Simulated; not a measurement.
# AlN with two functionals, 1 layer

Take AlN in the zinc blende structure (space group F-43m, No. 216; a = 4.4025 Å) as the base. Axes: x, y, z lie along the cube axes.

(Cell as relaxed with PBE.)

Levels (PAW, earlier PAW set): PBE (420 eV, scalar-relativistic without spin-orbit coupling); r2SCAN (500 eV, no SOC).

Each level relaxes its own structure.

```
base                        PBE      r2SCAN
-------------------  ----------  ----------
volume per atom        10.67 Å³    10.43 Å³
lattice parameter a  8.320 bohr  8.257 bohr
band gap                3.31 eV     3.93 eV
```

One thing is altered: a free-standing slab of 1 layer (2 atoms, 2 a layer) is cut normal to [110], with 15 Å of vacuum and the in-plane cell held at bulk.

```json
[
 {"quantity": "band gap", "PBE": "1.21 eV", "r2SCAN": "1.64 eV"},
 {"quantity": "shortest interatomic distance", "PBE": "3.197 bohr", "r2SCAN": "3.168 bohr"},
 {"quantity": "gap character", "PBE": "indirect, U → Γ", "r2SCAN": "indirect, U → Γ"}
]
```

PBE's band gap lies 0.43 eV below r2SCAN's; PBE's shortest interatomic distance lies 0.029 bohr above r2SCAN's (0.9 %); the two agree on the gap character. Neither level is exact; r2SCAN is the comparison here, not a measurement.

Stability against distortions was not tested. This is not the structure that AlN has at room temperature and ambient pressure. Labels are those of the standard path for the cell's own space group.
